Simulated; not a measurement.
Base system: C (space group R-3, No. 148; a = 6.318 Å, c = 3.846 Å (hexagonal axes); a hypothetical phase, not in the database extracts checked).

Computed with PBEsol, no SOC.

For the base:

The gap between the host's bands is 3.33 eV and the gap character comes out as indirect, T → L.

One thing is altered: 0.133 holes added to each cell, a density of 3.0×10^21 cm⁻³, with a uniform compensating background and a 300 K Fermi–Dirac width; the cell is held fixed and the atoms are relaxed again.

Task: Estimate the effect on the gap between the host's bands.

Result: The gap between the host's bands falls by 0.08 eV to 3.25 eV.

Task: Estimate the effect on the Fermi level from band edge.

Result: The Fermi level relative to the doped band's edge (positive inside the band; to 0.05 eV) is +0.70 eV.

Task: Predict the new gap character.

Result: The gap character is still indirect, T → L.

Carriers are added with a uniform compensating background; total energy and stress of such cells depend on the potential's zero and are not compared; many-body gap narrowing is missing at this level. Stability against distortions was not tested.
